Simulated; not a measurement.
The starting structures come from a database of crystals and need not be the phases stable at ambient conditions.

Inside the gap of an insulator the Bloch states are evanescent, with a wavenumber k + iκ along the transport direction.

Data:

```xyz
3
Lattice="4.6059 0.0000 0.0000 0.0000 4.6059 0.0000 2.3030 -2.3030 3.2569" Properties=species:S:1:pos:R:3 pbc="T T T"
Li     4.6059     2.3030     1.6284
Li     2.3030     0.0000     1.6284
Te     0.0000     0.0000     0.0000
```

The cell is taken as given.

Transport runs along the normal of the first two printed cell vectors, the (001) plane of the conventional cell.

The gap is the functional's own. No spin-orbit coupling. Mid-gap values are those at the computed energy nearest the middle.

Question: Give the band gap and the smallest decay constant κ at mid-gap that r2SCAN yields.

Answer: Gap 2.94 eV on a 10×10×10 mesh; κ = 0.256 1/Å, at the zone centre.
